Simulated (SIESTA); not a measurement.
SIESTA run on a (110) slab of V (cut from a parent of space group no. 229; 3 atoms in the cell): self-consistent single point

Level of theory: GGA PBE, numerical atomic orbitals DZP, PseudoDojo PBE standard norm-conserving potentials (rewritten from UPF to PSML) in SIESTA.

This input was run:

```
# files in the folder: V.psml (PseudoDojo PBE standard)
SystemName  V
SystemLabel siesta

NumberOfAtoms                3
NumberOfSpecies              1
%block ChemicalSpeciesLabel
  1 23 V
%endblock ChemicalSpeciesLabel
LatticeConstant              1.0 Ang
%block LatticeVectors
     2.610937000    0.000000000    0.000000000
    -3.481249000    2.461615000    0.000000000
     0.000000000    0.000000000   18.263601000
%endblock LatticeVectors
AtomicCoordinatesFormat      Ang
%block AtomicCoordinatesAndAtomicSpecies
    -2.610936750    1.846211250    6.999999937  1
    -0.870312250    0.615403750    9.131800500  1
    -2.610936750    1.846211250   11.263601063  1
%endblock AtomicCoordinatesAndAtomicSpecies

XC.functional                GGA
XC.authors                   PBE
PAO.BasisSize                DZP
PAO.EnergyShift              0.005 Ry
MeshCutoff                   300 Ry
%block kgrid.MonkhorstPack
   10   0   0  0.0
    0  10   0  0.0
    0   0   1  0.0
%endblock kgrid.MonkhorstPack
OccupationFunction           MP
OccupationMPOrder            0
ElectronicTemperature        100.0 meV

MaxSCFIterations             150
SCF.Mixer.Method             Pulay
SCF.Mixer.Weight             0.25
SCF.Mixer.History            6
SCF.DM.Tolerance             1.0E-04
Diag.ParallelOverK           true
WriteForces                  true
```

Output (repeated stretches shortened):

```
reinit: Reading from file input.fdf

reinit: System Name: V
reinit: System Label: siesta

coor:   Atomic-coordinates input format  =     Cartesian coordinates
coor:                                          (in Angstroms)

siesta: Atomic coordinates (Bohr) and species
siesta:     -4.93396   3.48883  13.22808  1        1
siesta:     -1.64465   1.16294  17.25660  1        2
siesta:     -4.93396   3.48883  21.28512  1        3

siesta: System type = slab

initatomlists: Number of atoms, orbitals, and projectors:      3    57    54

siesta: ******************** Simulation parameters ****************************
redata: Spin configuration                          = none
redata: Time-Reversal Symmetry                      = T
redata: Number of Atomic Species                    =        1
redata: Mesh Cutoff                                 =   300.0000 Ry
redata: Net charge of the system                    =     0.0000 |e|
redata: Min. number of SCF Iter                     =        0
redata: Max. number of SCF Iter                     =      150
redata: SCF convergence failure will abort job
redata: SCF mix quantity                            = Hamiltonian
redata: Mix DM or H after convergence               =   F
redata: Recompute H after scf cycle                 =   F
redata: Mix DM in first SCF step                    =   T
redata: No kicks to SCF
redata: DM Mixing Weight for Kicks                  =     0.5000
redata: Require Harris convergence for SCF          =   F
redata: Harris energy tolerance for SCF             =     0.000100 eV
redata: Require DM convergence for SCF              =   T
redata: DM tolerance for SCF                        =     0.000100
redata: Require EDM convergence for SCF             =   F
redata: EDM tolerance for SCF                       =     0.001000 eV
redata: Require H convergence for SCF               =   T
redata: Hamiltonian tolerance for SCF               =     0.001000 eV
redata: Require (free) Energy convergence for SCF   =   F
redata: (free) Energy tolerance for SCF             =     0.000100 eV
redata: Using DFT-D3 dispersion                     =   F
redata: Using Saved Data (generic)                  =   F
redata: Method of Calculation                       = Diagonalization
redata: Electronic Temperature                      =  1160.4518 K
redata: Number of TDED substeps                     =        3
redata: Dynamics option                             = Single-point calculation
redata: Save all siesta data in one NC              =   F
redata: ***********************************************************************

%block SCF.Mixers
  Pulay
%endblock SCF.Mixers

%block SCF.Mixer.Pulay
  # Mixing method
  method pulay
  variant stable

  # Mixing options
  weight 0.2500
  weight.linear 0.2500
  history 6
%endblock SCF.Mixer.Pulay

DM_history_depth set to one: no extrapolation allowed by default for geometry relaxation
Size of DM history Fstack: 1
Total number of electrons:    39.000000
Total ionic charge:    39.000000

* ProcessorY, Blocksize:    1  58

* Orbital distribution balance (max,min):    57    57

k-point displ. along   1 input, could be:     0.00    0.50
k-point displ. along   2 input, could be:     0.00    0.50
 Kpoints in:           60 . Kpoints trimmed:           56

siesta: k-grid: Number of k-points = 56
siesta: k-points from Monkhorst-Pack grid
siesta: k-cutoff (effective) =     9.132 Ang
siesta: k-point supercell and displacements
siesta: k-grid:    10     0     0      0.000
siesta: k-grid:     0    10     0      0.000
siesta: k-grid:     0     0     1      0.000

diag: Algorithm                                     = D&C
diag: Parallel over k                               =   F
diag: Use parallel 2D distribution                  =   F
diag: Parallel block-size                           = 58
diag: Parallel distribution                         =     1 x     1
diag: Used triangular part                          = Lower
diag: Absolute tolerance                            =  0.100E-15
diag: Orthogonalization factor                      =  0.100E-05
diag: Memory factor                                 =  1.0000

superc: Internal auxiliary supercell:    13 x     9 x     1  =     117
superc: Number of atoms, orbitals, and projectors:    351   6669   6318

                        Single-point calculation

superc: Internal auxiliary supercell:    13 x     9 x     1  =     117
superc: Number of atoms, orbitals, and projectors:    351   6669   6318

outcell: Unit cell vectors (Ang):
        2.610937    0.000000    0.000000
       -3.481249    2.461615    0.000000
        0.000000    0.000000   18.263601

outcell: Cell vector modules (Ang)   :    2.610937    4.263642   18.263601
outcell: Cell angles (23,13,12) (deg):     90.0000     90.0000    144.7356
outcell: Cell volume (Ang**3)        :    117.3824
new_DM -- step:     1
Initializing Density Matrix...

Attempting to read DM from file... Failed...
DM filled with atomic data:

InitMesh: MESH = 30 x 48 x 250 = 360000
InitMesh: Mesh cutoff (required, used) =   300.000   394.072 Ry

stepf: Methfessel-Paxton step function
       Using Hermite-Gauss polynomials of order  0

        iscf     Eharris(eV)        E_KS(eV)     FreeEng(eV)     dDmax    Ef(eV) dHmax(eV)
   scf:    1    -5958.215667    -6008.948958    -6008.973094  1.364161 -5.592921 22.766353
   scf:    2    -5524.568928    -5878.011270    -5878.048061  1.400553 -4.213579 97.689656
   scf:    3    -6018.119943    -6021.328105    -6021.347739  0.915756 -5.333064  2.884069
   scf:    4    -6022.079030    -6021.941033    -6021.964093  0.161847 -5.400164  0.652400
   scf:    5    -6021.925350    -6021.945596    -6021.968904  0.020396 -5.400033  0.631926
   scf:    6    -6021.787751    -6021.906562    -6021.929719  0.021188 -5.363616  1.715254
   [... 4 lines left out ...]
   scf:   11    -6021.952237    -6021.952204    -6021.975693  0.001830 -5.388857  0.008540
   scf:   12    -6021.952205    -6021.952205    -6021.975693  0.000226 -5.390956  0.004031
   scf:   13    -6021.952203    -6021.952204    -6021.975694  0.000051 -5.391283  0.001500
   scf:   14    -6021.952200    -6021.952202    -6021.975693  0.000078 -5.390911  0.004435
   scf:   15    -6021.952200    -6021.952201    -6021.975694  0.000038 -5.390716  0.000629

SCF Convergence by DM+H criterion
max |DM_out - DM_in|         :     0.0000381726
max |H_out - H_in|      (eV) :     0.0006290211
SCF cycle converged after 15 iterations

Using DM_out to compute the final energy and forces

siesta: E_KS(eV) =            -6021.9522

siesta: E_KS - E_eggbox =     -6021.9522

siesta: Atomic forces (eV/Ang):
     1    0.000000    0.000000    0.608699
     2   -0.000000    0.000000    0.000006
     3    0.000000   -0.000000   -0.608705
   Tot    0.000000    0.000000    0.000000
   Max    0.608705
   Res    0.286945    sqrt( Sum f_i^2 / 3N )
   Max    0.608705    constrained

Stress tensor Voigt[x,y,z,yz,xz,xy] (kbar):       61.26       55.29       35.48       -0.00       -0.00       -8.01
(Free)E + p*V (eV/cell)    -6025.6885
Target enthalpy (eV/cell)    -6021.9757

siesta: Program's energy decomposition (eV):
siesta: Ebs     =     -1292.924579
siesta: Eions   =      9104.023857
siesta: Ena     =      1421.840964
siesta: Ekin    =      2489.085574
siesta: Enl     =        42.689546
siesta: Eso     =         0.000000
siesta: Edftu   =         0.000000
siesta: DEna    =        58.249489
siesta: DUscf   =         1.368459
siesta: DUext   =         0.000000
siesta: Ex      =      -874.206082
siesta: Ec      =       -56.956295
siesta: Exc     =      -931.162376
siesta: Eharris =     -6021.952200
siesta: Etot    =     -6021.952201
siesta: FreeEng =     -6021.975694

siesta: Atomic forces (eV/Ang):
siesta:      1    0.000000    0.000000    0.608699
siesta:      2   -0.000000    0.000000    0.000006
siesta:      3    0.000000   -0.000000   -0.608705
siesta: ----------------------------------------
siesta:    Tot    0.000000    0.000000    0.000000

siesta: Stress tensor (static) (eV/Ang**3):
siesta:     0.038238   -0.004997   -0.000000
siesta:    -0.004997    0.034507   -0.000000
siesta:    -0.000000   -0.000000    0.022145

siesta: Cell volume =        117.382386 Ang**3

siesta: Pressure (static):
siesta:                Solid            Molecule  Units
siesta:          -0.00034449         -0.00026422  Ry/Bohr**3
siesta:          -0.03162976         -0.02425993  eV/Ang**3
siesta:         -50.67645779        -38.86869236  kBar

siesta: Electric dipole (a.u.)  =    0.000000    0.000000    0.000004
siesta: Electric dipole (Debye) =    0.000000    0.000000    0.000011
```

The run converged in 15 iterations.

The starting cell has typed, rounded lattice constants, without a prior relaxation at this level. The slab is cut from that crystal, and its faces are unrelaxed. Its lattice was rescaled by up to half a per cent. Spin polarisation is off. Values carry the incompleteness of an atom-centred basis.

Cost on one core of a shared machine: roughly 30 s.
